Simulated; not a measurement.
Starting geometry of a relaxation of a model of amorphous Si22O50H4 on bcc Mo (110), as a machine-learned potential (CHGNet) left it. It is a model cell: composition and starting density were chosen by hand.

```
CELL_PARAMETERS angstrom
      9.48245     0.00000     0.00000
      0.00000     8.94014     0.00000
      0.00000     0.00000    21.40718
ATOMIC_POSITIONS crystal
  Mo 0.99122 0.99538 0.01690
  Mo 0.16168 0.25133 0.01561
  Mo 0.98729 0.48452 0.01469
  Mo 0.17006 0.73254 0.01045
  Mo 0.33126 0.00866 0.01722
  Mo 0.49872 0.25216 0.02308
  Mo 0.32660 0.49968 0.01425
  Mo 0.51473 0.75110 0.01671
  Mo 0.66556 0.98560 0.01776
  Mo 0.81963 0.24497 0.00634
  Mo 0.66264 0.49733 0.01969
  Mo 0.84364 0.74628 0.02189
  Mo 0.16056 0.99546 0.11345
  Mo 0.99335 0.24594 0.11478
  Mo 0.16080 0.49407 0.11575
  Mo 0.00130 0.74289 0.11655
  Mo 0.49760 0.99697 0.11767
  Mo 0.32727 0.24769 0.11756
  Mo 0.49439 0.49716 0.11726
  Mo 0.33442 0.74678 0.11337
  Mo 0.82858 0.00001 0.11676
  Mo 0.66429 0.24624 0.11766
  Mo 0.82600 0.49269 0.11836
  Mo 0.66577 0.74560 0.11877
  Mo 0.99710 0.99767 0.21976
  Mo 0.16115 0.24508 0.22235
  Mo 0.99053 0.49368 0.22075
  Mo 0.16715 0.74523 0.21872
  Mo 0.32822 0.99737 0.21920
  Mo 0.49701 0.24733 0.22289
  Mo 0.32858 0.49400 0.22014
  Mo 0.49639 0.74521 0.22256
  Mo 0.66415 0.99686 0.22450
  Mo 0.82790 0.24911 0.22344
  Mo 0.66318 0.49738 0.22505
  Mo 0.82872 0.74578 0.22162
  Mo 0.16353 0.99562 0.31901
  Mo 0.98776 0.23492 0.32312
  Mo 0.15721 0.48845 0.31731
  Mo 0.00188 0.74491 0.31520
  Mo 0.48962 0.98440 0.31917
  Mo 0.34130 0.23636 0.32646
  Mo 0.48806 0.49823 0.32232
  Mo 0.32486 0.74259 0.32052
  Mo 0.83820 0.98890 0.32054
  Mo 0.66479 0.24635 0.32774
  Mo 0.82976 0.51141 0.33095
  Mo 0.66338 0.74938 0.32715
  Si 0.37441 0.96765 0.76517
  Si 0.88656 0.63560 0.82894
  Si 0.63028 0.65663 0.58802
  Si 0.16886 0.75774 0.48954
  Si 0.02329 0.45951 0.73275
  Si 0.87214 0.43639 0.60318
  Si 0.36027 0.99615 0.52926
  Si 0.16189 0.21192 0.81427
  Si 0.80058 0.09640 0.58282
  Si 0.30565 0.49946 0.41253
  Si 0.12125 0.46473 0.91626
  Si 0.70805 0.19975 0.85004
  Si 0.33046 0.33502 0.50205
  Si 0.19948 0.70922 0.69941
  Si 0.87810 0.62636 0.48723
  Si 0.47081 0.98155 0.88957
  Si 0.94293 0.98770 0.80501
  Si 0.94555 0.90481 0.67542
  Si 0.32697 0.57022 0.58654
  Si 0.63419 0.93260 0.67434
  Si 0.66269 0.89128 0.48720
  Si 0.61107 0.50988 0.81238
  O  0.38066 0.16531 0.50646
  O  0.58418 0.58122 0.74323
  O  0.34401 0.98457 0.60507
  O  0.78493 0.86164 0.69881
  O  0.32036 0.03005 0.92064
  O  0.46833 0.51113 0.85290
  O  0.57866 0.87492 0.93152
  O  0.72494 0.61475 0.85213
  O  0.51577 0.98829 0.72256
  O  0.88656 0.54894 0.76032
  O  0.00447 0.54610 0.86866
  O  0.80521 0.24942 0.90936
  O  0.98598 0.42815 0.65918
  O  0.27727 0.67804 0.44026
  O  0.05323 0.76493 0.66368
  O  0.79004 0.06704 0.81156
  O  0.20546 0.33546 0.86772
  O  0.06495 0.29976 0.76273
  O  0.82448 0.16329 0.38674
  O  0.66899 0.07919 0.63134
  O  0.49937 0.90010 0.50806
  O  0.93585 0.00327 0.61085
  O  0.15436 0.57400 0.74619
  O  0.42672 0.88447 0.82830
  O  0.93171 0.81067 0.82192
  O  0.29721 0.13009 0.77937
  O  0.73034 0.72616 0.52549
  O  0.29918 0.39243 0.57391
  O  0.19401 0.38521 0.45902
  O  0.07125 0.86194 0.93894
  O  0.21858 0.93071 0.49531
  O  0.99905 0.75360 0.47554
  O  0.72862 0.53215 0.62261
  O  0.20484 0.66992 0.55357
  O  0.00155 0.00570 0.73300
  O  0.93704 0.53017 0.54544
  O  0.75697 0.02635 0.51517
  O  0.06332 0.07916 0.84454
  O  0.44324 0.43136 0.45878
  O  0.67792 0.34041 0.80374
  O  0.83428 0.27218 0.57644
  O  0.58302 0.79588 0.62971
  O  0.81712 0.53067 0.43104
  O  0.50828 0.15140 0.38626
  O  0.48731 0.59180 0.55951
  O  0.69063 0.84916 0.41593
  O  0.24191 0.60225 0.92728
  O  0.55228 0.13346 0.86733
  O  0.26390 0.85550 0.73214
  O  0.31984 0.62767 0.65752
  H  0.14761 0.92316 0.92037
  H  0.39572 0.43404 0.85039
  H  0.27636 0.05358 0.62359
  H  0.66947 0.58091 0.71769
```

Method: PBE, scalar-relativistic without spin-orbit coupling (plane waves to 420 eV, PAW). Sampling: a 2×2×1 Γ-centred mesh; Fermi-Dirac width 0.1 eV; no spin polarisation. The cell may change along c alone.

Bonds are counted up to Mo-Mo 3.04 Å, Mo-Si 2.74 Å, Mo-O 2.42 Å, Mo-H 2.04 Å, Si-Si 2.60 Å, Si-O 2.00 Å, Si-H 1.70 Å, O-O 1.58 Å, O-H 1.16 Å, H-H 0.90 Å. Two cations that share two anions don't count as bonded, nor two that share one unless they lie closer than Mo-Mo 2.95 Å, Mo-Si 2.66 Å, Si-Si 2.38 Å.

Task: What does the relaxation do?

Result: The energy falls by 26 meV/atom in 19 steps, and the largest force component goes from 2.02 to 0.025 eV/Å. The calculation finished and met its thresholds. The volume changes by +2.9 %, to 1867.4 Å³ (the energy change holds a step of up to some meV/atom where a fresh plane-wave basis is taken at the new cell). Stress components of up to 1.9 GPa stay. Mean coordination at one set of cut-offs (metal atoms count anions alone where O, N, F or Cl are present; crystal and film together): Mo 0.33 to 0.38, Si 4.05 to 3.95, O 2.12 to 2.16, H 1.00 to 1.00.

Task: Which 6 atoms move most, and how (Å, apart from the cell's own change and a common shift)?

Result: 
| atom | dx | dy | dz |
|---|---|---|---|
| O76 | 0.33 | -0.06 | 0.42 |
| H123 | 0.34 | 0.21 | -0.25 |
| H124 | -0.17 | -0.41 | 0.15 |
| Si58 | -0.46 | -0.04 | -0.05 |
| O114 | -0.32 | 0.10 | -0.31 |
| O109 | -0.29 | 0.17 | -0.25 |
